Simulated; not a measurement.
AlCo, thickness series

Take AlCo in the CsCl type structure (space group Pm-3m, No. 221; non-magnetic) as the base.

```
CELL_PARAMETERS angstrom
      2.85208     0.00000     0.00000
      0.00000     2.85208     0.00000
      0.00000     0.00000     2.85208
ATOMIC_POSITIONS crystal
  Al 0.00000 0.00000 0.00000
  Co 0.50000 0.50000 0.50000
```

Cartesian axes are those of the cell as printed.

Free-standing slabs (2 atom(s) a layer) normal to [110] with 15 Å of vacuum; in-plane cell held at bulk.

The values are results of PBE, PAW, 420 eV (no SOC), not measurements.

Notes on the quantities. excess energy per area of both faces: slab less bulk energy over the cell's area: twice a surface energy; uncertain by up to 0.2 J/m²; layer's space group: with vacuum.

| case | excess energy per area of both faces | layer's space group | thickness between the outermost nuclei | shortest interatomic distance |
|---|---|---|---|---|
| base | – | – | – | 2.470 Å |
| 1 layer | – | Pmmm (No. 47) | – | 2.470 Å |
| 2 layers | 4.53 J/m² | Pmma (No. 51) | 2.22 Å | 2.475 Å |
| 3 layers | 4.4 J/m² | Pmmm (No. 47) | 4.19 Å | 2.408 Å |
| 4 layers | 4.3 J/m² | Pmma (No. 51) | 6.24 Å | 2.407 Å |
| 5 layers | 4.3 J/m² | Pmmm (No. 47) | 8.27 Å | 2.401 Å |
| 6 layers | 4.3 J/m² | Pmma (No. 51) | 10.29 Å | 2.398 Å |
| 7 layers | 4.3 J/m² | Pmmm (No. 47) | 12.31 Å | 2.396 Å |

The excess energy carries the mismatch between the slab's and the bulk's meshes. No phonon test of stability was made. Starting moments died away, wholly or in part, for the base; another magnetic solution may exist. All final runs are without spin polarisation.
